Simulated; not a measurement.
**HfO2: response to strain**

Start from HfO2 (space group P4_2/nmc, No. 137; a = 3.568 Å, c = 5.167 Å). Axes: x, y, z lie along a, b, c of the conventional cell.

Strains are applied to the cell and any free atomic positions relax; under stress the whole cell relaxes.

Levels (PAW, earlier PAW set): PBEsol (420 eV, scalar-relativistic without spin-orbit coupling); r2SCAN (500 eV, no spin-orbit coupling); HSE06 (420 eV, no spin-orbit coupling).

Band gaps by level, all at the geometries relaxed with PBEsol:

```csv
case,PBEsol,r2SCAN,HSE06
base,4.57 eV,5.22 eV,6.34 eV
isotropic strain −0.48 %,4.54 eV,5.20 eV,6.32 eV
uniaxial strain ε_yy = −1.25 %,4.55 eV,5.20 eV,…
"uniaxial stress, 2 GPa compression along z",4.55 eV,5.20 eV,6.32 eV
```

**Question.** Some entries are withheld; estimate them.

**Answer.** 
- uniaxial strain ε_yy = −1.25 %, HSE06: 6.33 eV

Single points use the geometry relaxed with PBEsol. The hybrid gap comes from the SCF mesh plus the semilocal run's edge points and a few special points and is an upper bound. Spin-orbit coupling, missing from the scalar runs, can matter with Hf. Stability under load was not tested beyond the relaxation. This is not the structure that HfO2 has at room temperature and ambient pressure.
